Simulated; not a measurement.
# ZnS: band gap against strain

ZnS (wurtzite, P6_3mc, 20.185 Å³/atom at rest, c along z) under a strain ε along c (axis z), the other axes held. PBE in a plane-wave DFT program (PAW, default set), 420 eV, 10×10×5 Γ-centred mesh, Fermi-Dirac smearing 0.05 eV; ions are relaxed within the symmetry of each cell. Gaps are the smallest over the k-mesh and a band path, without spin-orbit coupling; in all rows the valence edge lies at Γ and the conduction edge at Γ.

Here s stands for strain and Eg for gap.

| strain (%) | gap (eV) |
|---|---|
| -3.00 | ? |
| -1.80 | 2.198 |
| -1.20 | 2.162 |
| -0.60 | 2.121 |
| 0.00 | 2.079 |

Task: Using a straight line, estimate the missing Eg at s = -3.00 from the other rows, showing the fit.

Result: Means: s -0.90000, Eg 2.1400. About the means, the sum of products is -0.11940 and the sum of squares of s is 1.8000; the slope is their ratio. Least squares gives Eg = 2.0803 - 0.06633·s. Residuals (row less fit): -0.0017, 0.0021, 0.0009, -0.0013; standard error 0.0022 (degrees of freedom: 2). Over these rows the gap moves by -6.6 ± 0.2 eV per unit strain. At the withheld row, Eg = 2.0803 - 0.06633 × (-3.0) = 2.2793 eV. The calculation gives 2.225 eV, 0.0543 eV below the prediction (37.2 % of the range of Eg in the table, the withheld row included). The row lies outside the fitted rows, so this is an extrapolation. From the scatter of the fitted rows alone, a prediction at this place has a standard error of 0.0043 eV, so the miss is 12.6 times that.

The gap's rise slows sharply between -1.80 and -3.00 %, by more than the slight curvature of the fitted rows suggests. Both edges stay at Γ, but the valence edge there can change character: in wurtzite, shortening c raises the singlet (p along c) relative to the doublet (p in the plane). A crossing of the two would bend the gap in this way; the rows alone don't show which state is on top. ZnS is here the high-temperature form. Rows are the converged runs of the series near zero and its far end; series whose fitted rows scatter by over a few per cent of the range, as at a crossing or softening among them, aren't shown in this form. Most that stay on the fit to the last digits aren't either.
